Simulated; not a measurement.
Surface: beta-cristobalite SiO2(100) with geminal silanols, 2x2 cell, lowest Si atoms H-capped and held; cell 10.3 x 10.3 Å; in-plane lattice constant set by hand; about 5 Å thick over the host's atoms, 20 atoms held. Calculation: PBE-D3(BJ) (plane waves to 420 eV, PAW). Sampling: 1x1x1 k points. The slab states were run without spin polarisation. A thicker slab, a larger cell or a denser mesh can move such energies by a tenth of an eV or more. All energies are electronic energies at 0 K, without vibrations. Each state was relaxed from one prepared geometry.

One SiH4 a cell is brought to beta-cristobalite SiO2(100) with geminal silanols. Relaxed result near the molecule:

```
atom     x (Å)   y (Å)   z (Å)
------  ------  ------  ------
O(36)    1.523  10.322   6.572
H(37)    1.456   9.536   7.147
O(40)    1.478   5.141   6.597
O(42)   -1.076   5.872   6.795
O(50)    4.079   5.888   6.786
H(51)    3.142   5.636   6.606
Si(a0)   1.409   7.488   9.217
H(a1)    1.348   7.940   7.791
H(a2)    2.575   6.576   9.370
H(a3)    1.582   8.689  10.088
H(a4)    0.136   6.792   9.549
```

**Question.** What is the adsorption energy against the free SiH4 and the slab before, and how much of it is dispersion?

**Answer.** -0.22 eV (negative: bound); the D3 term gives -0.18 eV of it. Its closest contacts to the rest of the cell: H(a1)...H(37) 1.73 Å, H(a1)...O(36) 2.68 Å, Si(a0)...H(37) 2.91 Å.

The cristobalite slab is an idealised model of a hydroxylated silica surface, not a relaxed bulk phase.
